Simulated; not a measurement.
**Cubic perovskite LaAlO3 (cubic high-temperature phase)**

Calculation: PBEsol (plane waves, PAW).

Settings: plane-wave cutoff 520 eV, 6×6×6 k mesh, scalar-relativistic PAW data made under PBE.

Cell: relaxed at this level.

```yaml
elastic constant C11: 360 GPa
elastic constant C12: 131 GPa
elastic constant C44: 159 GPa
Voigt–Reuss–Hill bulk modulus: 208 GPa
polycrystal shear modulus (Hill average): 140 GPa
young_modulus: 342 GPa
poisson_ratio: 0.225
```

Note: the relaxation could not lower the start's symmetry, so the cell can be a saddle point above a distorted one.

Elastic constants are with the ions relaxed.

Spin–orbit coupling is not included.

The computed numbers hold no vibrational or temperature effects.

Cost on a shared machine: around 40 core-seconds (rough).
